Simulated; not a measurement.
```yaml
crystal:
  lattice:
    - [4.36969, 0.00000, 0.00000]
    - [-2.18484, 3.78426, 0.00000]
    - [0.00000, 0.00000, 42.94598]
  atoms:
    - { symbol: In, position: [0.00000, 0.00000, 0.00008] }
    - { symbol: As, position: [0.00000, 0.00000, 0.06265] }
    - { symbol: In, position: [0.66667, 0.33333, 0.08345] }
    - { symbol: As, position: [0.66667, 0.33333, 0.14580] }
    - { symbol: In, position: [0.33333, 0.66667, 0.16663] }
    - { symbol: As, position: [0.33333, 0.66667, 0.22898] }
    - { symbol: In, position: [0.00000, 0.00000, 0.24992] }
    - { symbol: As, position: [0.00000, 0.00000, 0.31249] }
    - { symbol: In, position: [0.33333, 0.66667, 0.33342] }
    - { symbol: As, position: [0.33333, 0.66667, 0.39598] }
    - { symbol: In, position: [0.00000, 0.00000, 0.41679] }
    - { symbol: As, position: [0.00000, 0.00000, 0.47913] }
    - { symbol: In, position: [0.66667, 0.33333, 0.49996] }
    - { symbol: As, position: [0.66667, 0.33333, 0.56231] }
    - { symbol: In, position: [0.33333, 0.66667, 0.58325] }
    - { symbol: As, position: [0.33333, 0.66667, 0.64582] }
    - { symbol: In, position: [0.66667, 0.33333, 0.66675] }
    - { symbol: As, position: [0.66667, 0.33333, 0.72931] }
    - { symbol: In, position: [0.33333, 0.66667, 0.75012] }
    - { symbol: As, position: [0.33333, 0.66667, 0.81247] }
    - { symbol: In, position: [0.00000, 0.00000, 0.83329] }
    - { symbol: As, position: [0.00000, 0.00000, 0.89564] }
    - { symbol: In, position: [0.66667, 0.33333, 0.91659] }
    - { symbol: As, position: [0.66667, 0.33333, 0.97916] }
```

Calculation: PBE (plane waves to 420 eV, PAW). No spin–orbit coupling; PBE gaps are too small against experiment. Its k-point mesh 12×12×2, Fermi–Dirac width 0.01 eV.

Question: Which polytype is this, and how does it compare with the cubic form?

Answer: InAs 12R (hcch), stacking ACBABACBCBAC, hexagonality 50 %, space group R3m (a stacking that need not occur in nature); +4.3 meV/atom against 3C, layer spacing over a = 0.8190 (ideal 0.8165), PBE gap 0.00 eV.
